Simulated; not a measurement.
A structure of Ru 3C with twin stacking, 8 layers (in a parent form that need not be the stable one) off equilibrium:

```
CELL_PARAMETERS angstrom
      2.69463     0.00000     0.00000
     -1.34731     2.33362     0.00000
      0.00000     0.00000    17.60123
ATOMIC_POSITIONS crystal
  Ru 0.00000 0.00000 0.00000
  Ru 0.33333 0.66666 0.12500
  Ru 0.66667 0.33333 0.25000
  Ru 0.00000 0.00000 0.37500
  Ru 0.33333 0.66666 0.50000
  Ru 0.00000 0.00000 0.62500
  Ru 0.66667 0.33333 0.75000
  Ru 0.33333 0.66666 0.87500
```

Level of theory: PBE (plane waves to 420 eV, PAW). No spin–orbit coupling; the runs are not spin-polarised. Its k-point mesh 21×21×3, Fermi–Dirac width 0.05 eV.

Q: What forces act on the atoms (eV/Å, in the order given), and what is the pressure?

A: 
```
atom     Fx     Fy      Fz
----  -----  -----  ------
Ru1   0.000  0.000   0.000
Ru2   0.000  0.000  -0.437
Ru3   0.000  0.000   0.000
Ru4   0.000  0.000   0.437
Ru5   0.000  0.000   0.000
Ru6   0.000  0.000  -0.437
Ru7   0.000  0.000   0.000
Ru8   0.000  0.000   0.437
```

Pressure: -0.21 GPa.
